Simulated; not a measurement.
# Rutile IrO₂

All values below come from PBE (PAW).

Numerical settings: plane-wave cutoff 500 eV, 10×14×1 k mesh (along the axes of the cell as run), Fermi–Dirac smearing 0.05 eV, scalar-relativistic PAW data made under PBE.

Cell: relaxed at this level.

| Property | Value |
|---|---|
| surface energy of the (100) face | 1.92 J/m² |
| work function of the (100) face | 6.09 eV |

The slab of 18 atoms is relaxed and unreconstructed.

Spin–orbit coupling is not included.

Static lattice: no zero-point or thermal effects.

It cost roughly 20 core-minutes of CPU time.

The program is a code for electronic structure.
